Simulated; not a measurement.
Cell and atoms of amorphous Si60P6O135:

```
O45P2Si20
1.0
   14.08818    -0.18719    -0.01513
   -0.18719    14.78052    -0.22787
   -0.01513    -0.22787    14.37509
Si P O
60 6 135
Cartesian
  5.12289   7.02165   7.56818
  6.01741   4.74836   0.67491
  9.36335  13.05732   6.57822
  4.34114  13.08178   4.12790
 12.48783   2.02679   8.46545
  5.96023  13.92314  13.57403
  5.60956   5.03344   5.22761
  2.30670   1.04209   1.74475
  0.44960   9.63979   9.52941
  5.37191  12.45995   1.46975
  3.75288   2.91194  10.12307
  6.97191  10.15973   2.87556
 12.10095  12.68665   7.65498
  5.24196   0.87414   8.59348
 13.39953   5.64637   3.00830
 12.89757   4.68985   9.88590
  4.81543   2.10657   5.87906
  6.16496   9.78384   8.02405
  8.88635   1.83256   4.67610
  7.71883   9.24218   0.00530
 10.75286  14.51511   4.08045
  5.16185   9.11978  12.57627
  3.12069   5.33366   3.68644
  7.21358  10.12724  10.69951
  3.68018   5.14736   9.43199
 12.81965   9.88956   6.92997
  1.55595   9.55515   2.80843
 13.79080  11.21559   4.23158
  9.37500   6.30456  11.53847
  7.78163  14.39297   8.81214
 10.70412   3.75194  11.87236
  8.17228  10.21634   5.77556
  7.87322   4.39572   3.34168
 10.46800   5.84145   8.58171
  6.90207   6.58339  13.09186
  1.47868  13.70683  13.66606
  7.97066  12.97176  11.57007
  3.09756   5.95825   0.93804
 13.83203  14.34903   9.27017
  1.28983   6.68797  10.44701
 10.81003   0.96966  12.88050
  2.47301   0.47934   4.91571
  9.87435   1.58558  10.17944
  4.86417   1.84994  -0.02599
  9.68743  13.50621  14.00384
 10.38261   7.99525   6.21543
  9.71505   9.20470  12.13774
 13.23170   8.32345   1.58463
 13.54803  14.03434   5.14070
  1.25328   7.11078   4.81133
  2.83115  13.91838   9.11021
  1.40419   3.81395   1.97761
 12.50012  10.69668  11.68349
  2.34586   7.75037  13.01849
  3.18429   0.74294  11.90516
  3.85806  11.89492  13.40827
 13.01625  13.74646  12.11980
  3.12591  10.82465   8.50850
 10.54414   3.41916   6.63513
  4.22634   9.96844   3.84920
 10.61676   5.47271   4.27579
  6.53870   0.32435   4.23836
  2.85199   8.78053   6.41564
 10.20330  12.67700   1.66923
 13.60890   8.50978  13.02093
 11.76453   9.48694   3.22313
 11.00255   2.58789  13.00241
  1.63249  14.42262   0.84966
 12.81323  13.10111   9.03597
 10.98117  10.12482  11.68214
  7.76937   6.37247  11.71745
 -0.09264  13.52357  13.35207
  6.16390   8.13961   8.05805
  9.27297   2.57924   6.07950
  2.43973   6.00325   5.01522
  1.24843  14.11296   8.87033
  5.63781   9.31200   3.41069
  1.48714   8.19792   3.68614
  4.71200   5.21537   3.89567
  2.67356   1.97397  10.91268
  9.00498  11.51013   6.29715
  2.83162   6.39098   2.49336
  9.71829   3.11647  10.70670
 13.20940   3.36521   8.99139
 10.60195  13.28911   7.61031
 11.27656   1.46560   9.37696
 11.83561   8.67579   6.47680
  4.69333   5.66101   0.92020
  7.76706   0.72389   5.16751
 10.96615   4.35902   5.29902
  1.20382   2.25933   1.55809
  5.55749   7.39333  12.79853
  7.81478   7.39484  14.19635
 13.60649   0.83964   8.53116
  5.62513   1.51082   7.14929
  2.66632   7.19999   0.03500
 10.88688  13.69073   2.67884
  4.42611  13.32958   2.52702
  9.01486   8.86796   6.18665
  0.82140   8.11975   9.88797
  9.94989   0.35168  14.12547
 12.45681   0.08403   4.78453
  2.46337   0.83922   3.34306
  3.23609  12.42321   8.59684
  5.07295   2.01965   9.74550
  9.84680  13.70711   5.15775
 12.34335  12.32297  11.69472
  4.16085   4.37015  10.82929
 13.95072  -0.23932  11.11106
  5.55395   6.35827   6.15950
  6.38976  13.14480   0.40168
  0.95961   0.39565   5.53702
 -0.12009  13.00972   4.17384
  8.28184  13.43102  10.03154
  9.02588   9.63415  13.57721
  3.16924   9.80882   2.62524
  3.06537  13.81378   4.83208
 -0.02980   4.43880   2.49915
 11.76019   5.42660   3.24933
 13.22979  10.07312  13.03315
 13.02437   8.11509  -0.07805
 12.40250  10.95492   3.39140
  4.30230  11.47917   4.48841
  2.24978  12.30355  13.34597
 13.97723   6.08056   4.50333
  7.19310  10.41634   9.08450
  9.98517  11.33044   2.19282
  8.27353   2.83910   3.55060
 11.91394  11.08205   7.55711
  9.34925   5.21323   3.42328
  1.08968   8.79665  13.22990
  1.84117   6.62718  11.96254
  7.24506  11.54085  11.49900
 12.17037   0.09284  12.90188
  3.68112   8.98827   5.12934
  5.47356   3.27580   0.36748
 10.16788   7.01633   7.51853
  4.48179  10.78301  12.46491
  6.99426  14.02836  12.32462
  6.11195   0.84044   0.08494
  4.64781  10.26980   8.43722
  9.96017   5.05882  12.44689
  3.65719   7.84214   7.33834
 12.12580   4.19849  11.22636
  3.69677   1.51421   1.05385
  6.69449  10.19784   6.53164
 10.09461   4.39649   7.83915
  9.99387   0.64253  11.50211
 10.19766   1.15421   4.01480
 13.06595  13.32841   6.51524
  1.94303  10.38051   9.52186
  6.33502  11.58659   2.43622
 10.58828   9.26593   4.09612
  2.11316   4.63979   0.73501
 11.80309   2.44159   7.00058
  6.35737  -0.19066   9.08537
  4.21588  11.71830   0.59698
  7.90340  10.32183   4.18763
 11.72146   9.18651   1.66273
  8.12369  13.79286   7.33376
  3.17074   3.69653   8.76331
  5.91826   9.25418  11.08211
  4.50324  13.40008  13.06584
  8.89855  13.40725   1.06184
  4.34504   1.49916  12.78415
 11.03342  12.91962   0.29071
  3.25753   1.65390   5.76161
 13.52306   6.69727   1.81710
  9.27583  12.84552  12.57913
  0.59024   9.35972   1.53541
  6.91266   0.14944   2.83415
  1.09705  10.86799   3.63760
 13.66101  10.52759   5.69672
 12.04920   5.75432   8.97691
  2.09951   0.20886  12.96645
  7.74207   9.48744   1.63015
  2.55018  10.16250   7.03350
  5.52011   1.53221   4.48694
  7.06549   4.70653   1.98244
  1.47797   8.06697   6.18942
 13.48816  10.29906  10.42458
  8.61456   9.36020  10.94843
  2.43819   3.90909   3.27648
  6.75116   5.08362  13.74431
  5.03408   3.71543   5.97939
  0.22056   5.50491  10.27969
 10.13650   7.62980  12.09141
  7.13944   4.89786   4.70301
  9.61175   6.04209   9.93334
 10.47325   6.81633   4.97886
  3.31126  14.26597  10.64086
  3.81333   0.13966   8.33989
  5.70876  13.84379   4.76123
  8.65855   1.09070   9.23339
 13.15286   7.79265  11.81122
 13.90289   9.38297   8.01551
  3.55507   8.62642  12.50345
  6.29961   9.59598  13.77657
  2.55512   6.28411   9.48691
 13.00339   8.53317   3.45283
  4.92609   5.84457   8.64289
```

Methods: PBE, scalar-relativistic without spin-orbit coupling; r2SCAN, scalar-relativistic without spin-orbit coupling. Neutral PBE cell, which sets geometry, pressure and energy: sampling: a 2×2×2 Γ-centred mesh; Fermi-Dirac width 0.02 eV; no spin polarisation.

A CHGNet melt-quench gave the starting glass, which DFT then relaxed. O atoms were pushed apart under 1.9 Å during the dynamics, to hinder bonds among them. The hot cell started wider than the set density and was brought back towards it in steps. It is the lowest in DFT energy of 8 quenches. It is a model cell: composition and starting density were chosen by hand, and all elements were melted together. No dispersion term was used. Its density started from a set value of 2.24 and ended at 2.24 g/cm³. The simulated quench (nominally 280 K/ps over its main leg) is rapid and tends to freeze in more defects than a deposited or slowly cooled glass has. One small periodic cell is one sample of the glass; other quenches scatter about these values. The volume was held where the preparation left it and the shape relaxed.

Question: Give the pressure, the energy against reference phases and the spacing of the highest filled and lowest empty levels.

Answer: 
* **Pressure on a 2×2×2 Γ-centred mesh**: 1.48 GPa
* **Largest force and stress component on that mesh (the relaxation ran on the zone centre alone)**: 0.02 eV/Å and 1.5 GPa
* **Energy relative to alpha cristobalite + P2O5 (Fdd2) (lowest mix at this level among the phases computed, not always the ambient ones)**: 0.082 eV/atom
* **Level gap on a 2×2×2 Γ-centred mesh (PBE)**: 4.02 eV
* **Level gap at the zone centre (PBE)**: 4.02 eV
* **Level gap at the zone centre (r2SCAN)**: 4.68 eV
* **Distance between the nearest levels spread over more than a fifth of the atoms or a third of the atoms of their main element (six at least) (PBE, zone centre)**: 5.45 eV

Question: At PBE and the zone centre, how localised are the states just below and above the Fermi level (participation number: the atoms over which a state spreads)?

Answer: The highest filled state is spread over 4.2 atoms' worth, largest on O138, with weights by element (charge in smoothed Voronoi cells) O 0.94, Si 0.06, P 0.00. The lowest empty state is spread over 119.3 atoms' worth, largest on O180, with weights by element (charge in smoothed Voronoi cells) O 0.71, Si 0.24, P 0.04.

At PBE the levels at the filled edge of the gap are localised (band-tail or defect states), and the nearest spread-out levels lie 5.5 eV apart at the zone centre.

Cut-offs for bonds: Si-Si 2.60 Å, Si-P 2.55 Å, Si-O 1.98 Å, P-P 2.50 Å, P-O 1.84 Å, O-O 1.58 Å. Two cations that share two anions don't count as bonded, nor two that share one unless they lie closer than Si-Si 2.38 Å, Si-P 2.33 Å, P-P 2.29 Å.

A PBE run started with 1 μB on atoms that lack a bond or may hold spare charge lost its moments; other starts weren't tried.
